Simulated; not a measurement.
PbS: energy against volume

PbS (rock salt, Fm-3m, 27.120 Å³/atom at rest, cube axes along x, y and z) under an equal strain ε along all three axes. PBE in a plane-wave DFT program (PAW, default set), 420 eV, 10×10×10 Γ-centred mesh, Fermi-Dirac smearing 0.05 eV; ions are relaxed within the symmetry of each cell.

Here V stands for volume and E for E less E0.

```csv
volume (Å³/atom),E less E0 (meV/atom),pressure (GPa)
25.526,17.24,3.65
25.918,9.54,2.64
26.315,4.17,1.70
26.716,1.02,0.82
27.120,0.00,0.00
27.529,0.98,-0.77
27.942,3.88,-1.48
28.359,8.60,-2.14
28.780,15.05,-2.76
29.635,?,?
```

Taking the third-order Birch-Murnaghan form, a cubic in V^(-2/3) for E over the 9 complete rows: With u = V^(-2/3) - 0.1108, the rows have u = 0.0045484, 0.0033824, 0.0022310, 0.0010972, -0.0000169, -0.0011169, -0.0022004, -0.0032676, -0.0043188. Least squares gives E = -0.004 + 33.3·u + 820277·u² + 1282089·u³. Residuals (row less fit): 0.002, -0.003, 0.003, -0.002, 0.004, 0.000, -0.001, -0.001, 0.001; standard error 0.003 (degrees of freedom: 5). Its minimum lies at u = -0.0000203, so V0 = (0.1107797)^(-3/2) = 27.12. There d²E/du² = 1640000, so B0 = (4/9) × 27.12^(-7/3) × 1640000 × 0.160218 = 52.9 GPa (the last factor turns the table's units into GPa).

### Question
What does the fit predict for E at V = 29.635, and how far is the calculated value from it?

### Answer
u = -0.0063769, so E = -0.004 + 33.3 × (-0.0063769) + 820277 × (-0.0063769)² + 1282089 × (-0.0063769)³ = 32.808 meV/atom. The calculation gives 32.78 meV/atom, 0.028 meV/atom below the prediction (0.1 % of the range of E in the table). The row lies outside the fitted rows, so this is an extrapolation. The fitted rows scatter only by rounding.

Other structures, which can take over under pressure, weren't tried. Rows are the converged runs of the series near zero and its far end; series whose fitted rows scatter by over a few per cent of the range, as at a crossing or softening among them, aren't shown in this form.
